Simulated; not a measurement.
```xyz
28
Lattice="3.7530 0.0000 0.0000 0.0000 5.3033 0.0000 0.0000 0.0000 27.6918" Properties=species:S:1:pos:R:3 pbc="T T T"
Si     0.0000    -0.0848    -0.0031
Si     1.8765     1.2698    -0.0002
Si     1.8765     2.5154     1.9810
Si     0.0000     3.8776     1.9433
Si     0.0000    -0.1342     3.9212
Si     1.8765     1.2288     3.9398
Si     1.8765     2.5171     5.8981
Si     0.0000     3.8801     5.8981
Si     0.0000    -0.1342     7.8749
Si     1.8765     1.2288     7.8563
Si     1.8765     2.5154     9.8151
Si     0.0000     3.8776     9.8528
Si     0.0000    -0.0848    11.7992
Si     1.8765     1.2698    11.7963
Ga     1.8765     2.6719    13.7402
P      0.0000     4.0770    13.7728
Ga     0.0000     0.1018    15.7532
P      1.8765     1.4745    15.7747
Ga     1.8765     2.7450    17.7605
P      0.0000     4.1205    17.7466
Ga     0.0000     0.0933    19.7440
P      1.8765     1.4679    19.7440
Ga     1.8765     2.7450    21.7275
P      0.0000     4.1205    21.7413
Ga     0.0000     0.1018    23.7347
P      1.8765     1.4745    23.7132
Ga     1.8765     2.6719    25.7477
P      0.0000     4.0770    25.7151
```

Values marked by level come from PBE (plane waves to 420 eV, PAW); r2SCAN (plane waves to 500 eV, PAW); HSE06 (plane waves to 420 eV, PAW); HSE06 with spin-orbit coupling (plane waves to 420 eV, PAW). Geometries and values that name no level are of the first. Values not marked SOC have no spin–orbit coupling; PBE gaps are too small against experiment. Its k-point mesh 6×5×1, Fermi–Dirac width 0.01 eV. HSE06 ran on meshes of its own (5×3×1, 5×4×5, 5×3×4); its edges and gaps are taken over the mesh and over extra points off it, mostly where PBE has its edges.

**Question.** This cell holds two materials in layers. Name them, and give its gap and band alignment.

**Answer.** A (110) superlattice of 7 layers of Si and 7 of GaP (both in the zinc blende type), in-plane lattice that of Si strained by -3 %; the cell holds Si14Ga7P7. Offsets are the edge of GaP less that of Si.
The strain of bulk Si held on this lattice, in plane and along the normal comes out as -2.97 and -3.05 %, then +1.76 % and the strain of bulk GaP held on this lattice, in plane and along the normal is -3.61 and -3.68 %, then +2.19 %. The PBE gap of the superlattice over the mesh and listed points off it is 0.26 eV, the HSE06 gap of the superlattice over the mesh and listed points off it is 0.82 eV and the r2SCAN gap of the superlattice over the mesh and listed points off it comes out as 0.43 eV. The HSE06+SOC gap of the superlattice over the mesh and listed points off it is 0.82 eV and the valence offset with the HSE06 line-up is -0.41 eV. The conduction offset with the HSE06 line-up is +0.57 eV, the valence offset (r2SCAN) is -0.37 eV and the conduction offset (r2SCAN) comes out as +0.57 eV. The alignment (r2SCAN) is type I (straddling). The valence offset (HSE06+SOC) is -0.40 eV. The conduction offset (HSE06+SOC) comes out as +0.57 eV. The alignment (HSE06+SOC) is type I (straddling).
